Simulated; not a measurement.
```
CELL_PARAMETERS angstrom
      3.85105     0.00000     0.00000
     -1.92552     3.33511     0.00000
      0.00000     0.00000     6.36406
ATOMIC_POSITIONS crystal
  Si 0.33333 0.66667 0.00041
  Si 0.66667 0.33333 0.50041
  Si 0.33333 0.66667 0.37459
  Si 0.66667 0.33333 0.87459
```

Method: r2SCAN with spin-orbit coupling, rigid bands (plane waves, PAW). Condition of this run: hydrostatic pressure of -1.8 GPa (compression positive) (the target of the relaxation). Cell: cell and atoms relaxed with PBEsol, then loaded as said.

Predict the hole conductivity mass (n e² τ/σ) at 300 K, by direction if it differs.

0.38 (x), 0.38 (y), 0.57 (z) mₑ.

What conductivity effective mass do dilute electrons have at 300 K?

0.20 (x), 0.20 (y), 1.13 (z) mₑ.

And the band gap?

0.62 eV at this level; semilocal functionals usually fall short of the measured gap.

Rigid bands, one relaxation time for all states, no polarons. Geometry: cell and atoms relaxed with PBEsol.

Si under load (space group P6_3/mmc) is not the form stable at room temperature and pressure; it is a metastable, high-pressure, high- or low-temperature or hypothetical form.
